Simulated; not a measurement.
Consider BAs in the zinc blende structure (space group F-43m, No. 216; a = 4.7679 Å).

One thing is altered: Ga replaces 50.0 % of the B, ordered in a cell of 8 atoms (starting symmetry I-42d) and fully relaxed.

The other end (x = 1) is GaAs in the zinc blende structure (space group F-43m, No. 216): 22.65 Å³/atom, gap 0.42 eV (both with PBEsol, which makes the gap far too small).

Levels (PAW): PBEsol (420 eV, spin-orbit coupling left out); r2SCAN (500 eV, no SOC); HSE06 (420 eV, spin-orbit coupling left out).

One geometry, relaxed with PBEsol, under each level:

```
level   band gap  pressure
------  --------  --------
PBEsol   0.77 eV  0.1 kbar
r2SCAN       ___       ___
HSE06    1.45 eV         –
```

Question: Give the withheld r2SCAN results.

Answer: 
- r2SCAN, band gap: 1.09 eV
- r2SCAN, pressure: 10.1 kbar

Single points use the geometry relaxed with PBEsol. Their cutoffs differ, which shifts pressures a little. HSE06 gaps are upper bounds (no full band path). These are small ordered cells, not random alloys; other orderings at the same x differ. No phonon test of stability was made.
